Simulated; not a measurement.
## SiC, alloy series

The parent structure is SiC in the zinc blende structure (space group F-43m, No. 216).

SiC is taken in the cubic space group F-43m (No. 216), the zinc blende structure, Pearson symbol cF8. Cell: a = 4.3798 Å, b = 4.3798 Å, c = 4.3798 Å, α = 90.00°, β = 90.00°, γ = 90.00°. C on 4c is surrounded by 4 Si at 1.896 Å (tetrahedral). Si on 4a has 4 C at 1.896 Å (tetrahedral). (Neighbours: up to the widest gap in distance over summed covalent radii, below 1.35, at either atom.)
(The calculation used a cell of 2 atoms; values per cell refer to that cell.)

The other end (x = 1) is AlC in the zinc blende structure (space group F-43m, No. 216; a hypothetical phase, not in the database extracts checked): 12.62 Å³/atom, gap zero; this end may not be an ambient phase.

Al replaces a fraction x of Si; each row is one arrangement (x, atoms in the cell, starting space group or random), fully relaxed.

Level of theory: PBE, without spin-orbit coupling.

Candidates:
(a) x(Al) = 0.333, 6 atoms, Imm2
(b) x(Al) = 0.25, 8 atoms, Cm
(c) x(Al) = 0.5, 4 atoms, P-4m2

Before the change:

| Property | Result |
|---|---|
| Volume per atom | 10.50 Å³ |

Question: Order them by volume per atom, highest first.

Answer: (c) x(Al) = 0.5, 4 atoms, P-4m2 (11.41 Å³), (a) x(Al) = 0.333, 6 atoms, Imm2 (11.12 Å³), (b) x(Al) = 0.25, 8 atoms, Cm (10.95 Å³)

Each cell is one ordered arrangement of few atoms, which overstates ordering effects compared with a random alloy. Whether these cells are dynamically stable was not tested. All final runs are without spin polarisation. An odd electron count without spin: AlSi2C3, AlC, AlSi3C4 and AlSiC2.
